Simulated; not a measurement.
We consider cubic perovskite CsSnI3 (cubic high-temperature phase), described by dielectric-dependent PBE hybrid (PAW).

Run with plane-wave cutoff 460 eV, 4×4×4 k mesh, Fermi–Dirac smearing 0.01 eV, exact-exchange fraction 0.110 as found, scalar-relativistic PAW data made under PBE.

The cell has the measured lattice: a = b = c = 6.2190 Å, α = β = γ = 90.00°.

Task: Give the computed band gap and Γ–Γ gap.

Result: 
band gap: 0.72 eV (on the SCF k mesh)
Γ–Γ gap: 5.08 eV

Note: held by symmetry at 0 K, a high-temperature phase can be a saddle point; cell and atoms aren't relaxed at this level (pressure 0.5 GPa).

Spin–orbit coupling is not included; with these elements it can move the gap by several tenths of an eV or more.

The computed numbers hold no vibrational or temperature effects.
